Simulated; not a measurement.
CsCl-type MnPd, treated with PBEsol (PAW).

Numerical settings: plane-wave cutoff 500 eV, 18×18×18 k mesh, Fermi–Dirac smearing 0.1 eV, ferromagnetic start, scalar-relativistic PAW data made under PBE.

Cell (relaxed at this level):

```
CELL_PARAMETERS angstrom
      3.06916     0.00000     0.00000
      0.00000     3.06916     0.00000
      0.00000     0.00000     3.06916
ATOMIC_POSITIONS crystal
  Mn 0.00000 0.00000 0.00000
  Pd 0.50000 0.50000 0.50000
```

Q: Predict the magnetic moment (largest site, within a sphere).

A: 
magnetic moment (largest site, within a sphere): 3.85 μB

The run finds no gap.

Note: the ferromagnetic order was assumed, not searched for or taken from measurement (real MnPd is an antiferromagnet, which this cell with one Mn cannot hold); the relaxation could not lower the start's symmetry, so the cell can be a saddle point above a distorted one; the volume lies 8 % below that of the published cell.

Moments are spin moments.

The computed numbers hold no vibrational or temperature effects.

The result took about 70 core-seconds (a rough figure).

The program is a quantum-chemistry and plane-wave code.
